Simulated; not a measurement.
For CsCl-type TiCo, PBE-D3(BJ) (plane waves, PAW) gives:

| Property | Result |
|---|---|
| lattice parameter a | 2.934 Å |
| bulk modulus | 194 GPa |
| cohesive energy | 6.09 eV/atom |
| formation enthalpy | -0.418 eV/atom |

**Question.** What does r²SCAN+rVV10 (PAW) give for the same quantities?

**Answer.** 
- lattice constant a: 2.943 Å (grows by 0.3 %)
- bulk modulus: 198 GPa (rises by 2.1 %)
- cohesive energy: 5.20 eV/atom (shrinks by 0.89 eV/atom)
- formation enthalpy: -0.273 eV/atom (moves by +0.145 eV/atom)

For comparison: lattice constant a 2.995 Å (measured, room temperature, no zero-point or thermal correction; as tabulated in Yamada et al. (2019), arXiv:1910.09660); bulk modulus 154 GPa (measured, room temperature, no zero-point or thermal correction; as tabulated in Yamada et al. (2019), arXiv:1910.09660); formation enthalpy -0.428 ± 0.009 eV/atom (measured, 298 K, copied from a table, unchecked, no zero-point or thermal correction; as tabulated in Wang et al. (2021), doi:10.1038/s41598-021-94550-5).

Changes are worked out from the printed values.

Unless a cell is named, each level is at its own relaxed cell (PBE-D3(BJ) 12.62, r²SCAN+rVV10 12.74 Å³/atom).

The crystal itself was run without spin with PBE-D3(BJ), r²SCAN+rVV10; a magnetic state was not tried in these runs.

The program's density-functional and Hartree–Fock values are scalar-relativistic unless marked +SOC, with PAW data made under PBE.
